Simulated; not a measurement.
Consider K in the bcc (W type) structure (space group Im-3m, No. 229; a = 5.2881 Å; relaxed with 0.1 eV smearing). Axes: x, y, z lie along the cube axes.

Computed with PBE, spin-orbit coupling left out, earlier PAW set.

Strains are applied to the cell and any free atomic positions relax; under biaxial strain the out-of-plane vector relaxes too.

One change was made to it. Results:

The energy rises by 20 meV/atom; the pressure goes from zero to 0.7 GPa.

**Question.** What was done to the base?
A. uniaxial strain ε_zz = −2.62 %
B. isotropic strain −4.84 %
C. uniaxial strain ε_yy = −0.23 %
D. biaxial strain −0.76 %, plane normal [001], relaxed out of plane

**Answer.** B, isotropic strain −4.84 %. For comparison, the energy relative to the base in the other runs: uniaxial strain ε_yy = −0.23 % gives 0.0 meV/atom; biaxial strain −0.76 %, plane normal [001], relaxed out of plane gives 0.0 meV/atom; uniaxial strain ε_zz = −2.62 % gives +0.7 meV/atom.

Stability against distortions was not tested.
